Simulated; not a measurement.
## W2C, element substitutions

Start from W2C (space group P-3m1, No. 164; a = 3.009 Å, c = 4.624 Å).

Each row replaces one element on all its sites; cell and atoms are relaxed.

Computed with an electronic-structure code, PBEsol-D3(BJ), PAW, cutoff 420 eV, scalar-relativistic without spin-orbit coupling, earlier PAW set.

```csv
variant,shortest interatomic distance,c/a ratio
base,3.970 bohr,1.537
W → Ru,3.906 bohr,1.799
W → Re,3.995 bohr,1.774
C → Au,4.718 bohr,2.013
```

Whether these cells are dynamically stable was not tested. As relaxed here, Ru2C, Re2C and W2Au are hypothetical phases, not in the database extracts checked. The final runs are not spin-polarised. W2Au changed shape or symmetry markedly on relaxing and may have left the parent's structure type. The D3 term's C6 switches between coordination references near this geometry, which can add small steps to energies.
